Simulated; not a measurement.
Base system: SnO₂ in the rutile structure (space group P4_2/mnm, No. 136; a = 4.769 Å, c = 3.212 Å).

Levels (PAW): PBEsol (420 eV, scalar-relativistic without spin-orbit coupling); HSE06 (420 eV, no SOC).

Its gap is 0.92 eV with PBEsol and 2.75 eV with HSE06.

Perturbation: Ti takes the place of Sn on all its sites; the structure is relaxed again.

With PBEsol the gap becomes 1.87 eV.

If the HSE06 correction stayed the same, what would the HSE06 gap be, and what does the HSE06 run give?

A rigid correction of +1.83 eV gives 3.70 eV. The HSE06 run gives 3.40 eV, so the correction itself changes by -0.30 eV.

Single points use the geometry relaxed with PBEsol. No phonon test of stability was made. The final runs are not spin-polarised.
